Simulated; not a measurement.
# ZrN with two functionals, biaxial strain +1.17 %, plane normal [001], relaxed out of plane

Consider ZrN in the rock salt structure (space group Fm-3m, No. 225; a = 4.595 Å; relaxed with 0.1 eV smearing). Axes: x, y, z lie along the cube axes.

(Cell as relaxed with PBE.)

Levels (PAW): PBE (420 eV, scalar-relativistic without spin-orbit coupling); r2SCAN (500 eV, without spin-orbit coupling).

Each level relaxes its own structure.

```json
[
 {"base": "volume per atom", "PBE": "12.13 Å³", "r2SCAN": "12.06 Å³"},
 {"base": "lattice parameter a", "PBE": "4.595 Å", "r2SCAN": "4.586 Å"},
 {"base": "band gap", "PBE": "zero", "r2SCAN": "zero"}
]
```

The change: biaxial strain +1.17 %, plane normal [001], relaxed out of plane (Cartesian); in-plane vectors clamped, the third vector and the atoms free.

| quantity | PBE | r2SCAN |
|---|---|---|
| energy relative to the base (free energy F) | +5.9 meV/atom | +6.1 meV/atom |
| pressure (mean of the normal stresses, compression positive) | -4.3 GPa | -4.5 GPa |

PBE's pressure lies 0.2 GPa above r2SCAN's. Neither level is exact; r2SCAN is the comparison here, not a measurement.

Whether these cells are dynamically stable was not tested. All final runs are without spin polarisation. An odd electron count without spin: ZrN.
